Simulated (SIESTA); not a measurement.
A relaxation of cell and atoms of LuSi₂Os₂ (I4/mmm, 5 atoms in the cell) with SIESTA.

Computed with GGA PBEsol, numerical atomic orbitals DZP, PseudoDojo PBEsol standard norm-conserving potentials (rewritten from UPF to PSML) (SIESTA 5.4.2).

The change in words: atoms on their sites; MeshCutoff: 300 Ry → 210 Ry; MD.TypeOfRun: default → FIRE; MD.Steps: default → 40; MD.MaxForceTol: default → 0.02 eV/Ang; MD.VariableCell: default → true; MD.MaxStressTol: default → 0.05 GPa. Reference geometry:
```xyz
5
Lattice="-2.0843 2.0843 4.7288 2.0843 -2.0843 4.7288 2.0843 2.0843 -4.7288" Properties=species:S:1:pos:R:3 pbc="T T T"
Lu     0.0000     0.0000     0.0500
Si     0.0000     0.0000     5.9408
Si     0.0000     0.0000     3.5168
Os     0.0000     2.0843     2.3644
Os     2.0843     0.0000     2.3644
```

Reference input (self-consistent single point, DFT, GGA PBEsol, numerical atomic orbitals DZP, PseudoDojo PBEsol standard norm-conserving potentials (rewritten from UPF to PSML)): XC.functional = GGA; XC.authors = PBEsol; potentials = PseudoDojo PBEsol standard; PAO.BasisSize = DZP; PAO.EnergyShift = 0.01 Ry; MeshCutoff = 300 Ry; kgrid.MonkhorstPack = 4 4 4; OccupationFunction = MP; OccupationMPOrder = 0; ElectronicTemperature = 100 meV; MaxSCFIterations = 150; SCF.Mixer.Method = Broyden. This run's input differs from it in these lines:

```diff
@@ -19,3 +19,3 @@
 %block AtomicCoordinatesAndAtomicSpecies
-     0.000000000   -0.000000000    0.094491191  1
+     0.000000000    0.000000000    0.000000000  1
      0.000000000   -0.000000000   11.226525763  2
@@ -30,3 +30,3 @@
 PAO.EnergyShift              0.01 Ry
-MeshCutoff                   300 Ry
+MeshCutoff                   210 Ry
 %block kgrid.MonkhorstPack
@@ -46,2 +46,7 @@
 Diag.ParallelOverK           true
+MD.TypeOfRun                 FIRE
+MD.Steps                     40
+MD.MaxForceTol               0.02 eV/Ang
+MD.VariableCell              true
+MD.MaxStressTol              0.05 GPa
 WriteForces                  true
```

Log, with long lists cut:

```
        iscf     Eharris(eV)        E_KS(eV)     FreeEng(eV)     dDmax    Ef(eV) dHmax(eV)
   scf:    1   -12395.361075   -12432.941589   -12432.956004  1.562280 -3.562550 10.641293
   scf:    2   -12445.048619   -12440.941487   -12440.965240  0.400266 -4.182208  5.400280
   scf:    3   -12442.163750   -12441.648338   -12441.673331  0.096548 -4.346569  2.272807
   scf:    4   -12441.879204   -12441.796861   -12441.820694  0.068041 -4.445142  0.333642
   scf:    5   -12441.807098   -12441.805643   -12441.828953  0.020686 -4.466037  0.223680
   [... 8 lines left out ...]
   scf:   14   -12441.808127   -12441.808127   -12441.831494  0.000033 -4.465010  0.000423
   scf:   15   -12441.808127   -12441.808127   -12441.831494  0.000020 -4.465032  0.000298
   scf:   16   -12441.808127   -12441.808127   -12441.831494  0.000013 -4.465047  0.000215
   scf:   17   -12441.808127   -12441.808127   -12441.831494  0.000009 -4.465058  0.000160
SCF Convergence by DM+H criterion
max |DM_out - DM_in|         :     0.0000091345
max |H_out - H_in|      (eV) :     0.0001600820
SCF cycle converged after 17 iterations

Using DM_out to compute the final energy and forces

siesta: E_KS(eV) =           -12441.8081

siesta: E_KS - E_eggbox =    -12441.8081

siesta: Atomic forces (eV/Ang):
     1   -0.000000   -0.000000   -0.000000
   [... lines left out ...]
siesta: Pressure (static):        -32.77664217  kBar
siesta: Pressure (total):        -32.77664217  kBar
No target stress found, assuming hydrostatic MD.TargetPressure.
Target stress (kBar)
   [... steps up to the last left out ...]
outcell: Cell volume (Ang**3)        :     80.5009
        iscf     Eharris(eV)        E_KS(eV)     FreeEng(eV)     dDmax    Ef(eV) dHmax(eV)
siesta: Pressure (static):         -0.77856528  kBar
siesta: Pressure (total):         -0.77856528  kBar
outcell: Cell volume (Ang**3)        :     80.5009
siesta: FreeEng =    -12441.893826
   [... lines left out ...]
siesta:      4   -0.004321    0.004322    0.000000
siesta:      5    0.004322   -0.004321    0.000000
siesta: ----------------------------------------
siesta:    Tot    0.000000   -0.000001   -0.000000

siesta: Stress tensor (static) (eV/Ang**3):
siesta:     0.000492   -0.000061    0.000381
siesta:    -0.000061    0.000492    0.000381
siesta:     0.000381    0.000381    0.000474

siesta: Constrained stress tensor (static) (eV/Ang**3):
siesta:     0.000492   -0.000061    0.000381
siesta:    -0.000061    0.000492    0.000381
siesta:     0.000381    0.000381    0.000474

siesta: Cell volume =         80.500870 Ang**3

siesta: Pressure (static):
siesta:                Solid            Molecule  Units
siesta:          -0.00000529         -0.00000483  Ry/Bohr**3
siesta:          -0.00048594         -0.00044357  eV/Ang**3
siesta:          -0.77856528         -0.71067426  kBar
```

The relaxation ended unconverged at its limit of 40 steps: the largest force (0.04 eV/Å) and the stress (shear parts of 0.06 GPa) were still above their thresholds, and the cell had drifted slightly off its tetragonal shape. The drift is a numerical artefact and no sign of a real distortion: symmetry forbids such shear stress in the tetragonal starting cell.

The starting cell comes from a database of computed structures (which also holds hypothetical and non-ambient phases and stackings), without a prior relaxation at this level. Its lattice was rescaled by up to half a per cent. Values carry the incompleteness of an atom-centred basis.

Cost on one core of a shared machine: roughly 20 min.
